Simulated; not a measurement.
Consider BN in the zinc blende structure (space group F-43m, No. 216).

```yaml
crystal:
  lattice:
    - [0.00000, 1.81234, 1.81234]
    - [1.81234, 0.00000, 1.81234]
    - [1.81234, 1.81234, 0.00000]
  atoms:
    - { symbol: B, position: [0.00000, 0.00000, 0.00000] }
    - { symbol: N, position: [0.25000, 0.25000, 0.25000] }
```

Cartesian axes are those of the cell as printed.

Computed with an electronic-structure code, PBE, PAW, cutoff 420 eV, spin-orbit coupling left out.

Base values:

```
Property    Result
--------  --------
Pressure  0.00 GPa
```

Now apply this change: compressive biaxial strain of 1.67 % in the plane normal to [111], as in epitaxy on a mismatched substrate; the out-of-plane cell vector and the atoms relax.

### Question
What does the calculation give for the pressure after the change?

### Answer
The pressure (mean of the normal stresses, compression positive) goes from zero to 12.34 GPa.

### Question
What happens to the ratio −ε⊥/ε∥?

### Answer
The ratio −ε⊥/ε∥ comes out as 0.16.

Stability against distortions was not tested.
